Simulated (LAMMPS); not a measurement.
Consider a symmetric tilt boundary about [001] in Ni (fcc), boundary plane (410) in molecular dynamics.

Method: classical MD, pair style adp, file Ni.adp; code LAMMPS.

Σ17, energy 1.39 J/m² at 0 K; heated in steps, 60 ps sampled at each, free outer surfaces; steps at which the grains lost their order are left out.

| T (K) | disordered width (Å) | disordered share in the grains |
|---|---|---|
| 864 | 0.8 | 0.00 |
| 1210 | 1.6 | 0.00 |
| 1382 | 2.1 | 0.00 |
| 1555 | (withheld) | 0.00 |
| 1676 | (withheld) | 0.00 |

Fill in the missing entries.


- 1676, disordered width (Å): 4.9
- 1555, disordered width (Å): 3.3
